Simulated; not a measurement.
**A computed series for YN: response to strain**

Consider YN in the rock salt structure (space group Fm-3m, No. 225).

Space group Fm-3m (No. 225); a = 4.8957 Å, b = 4.8957 Å, c = 4.8957 Å, α = 90.00°, β = 90.00°, γ = 90.00°

| atom | site | symmetry | x | y | z |
|---|---|---|---|---|---|
| Y | 4a | m-3m | 0.0000 | 0.0000 | 0.0000 |
| N | 4b | m-3m | 0.5000 | 0.5000 | 0.5000 |
(The calculation used a cell of 2 atoms; values per cell refer to that cell.)

Strains are applied to the cell and any free atomic positions relax.

Computed with r2SCAN, no spin-orbit coupling.

| isotropic strain (%) | pressure (GPa) |
|---|---|
| 0 | 0.0 |
| 0.5 | -2.5 |
| 1 | -4.8 |
| 1.5 | ? |
| 2 | -8.9 |
| 2.5 | -10.8 |
| 3 | -12.5 |

Q: Fit P = P₀ − Bδ + Cδ² with δ = (1 + ε)³ − 1 to the rows shown and predict the withheld row.

A: Least squares on the printed values gives P₀ = 0.0 GPa, B = 168 GPa, C = 359 GPa (largest residual 0.0 GPa); this predicts -6.9 GPa, and the run gives -6.9 GPa, in agreement.

No phonon test of stability was made.
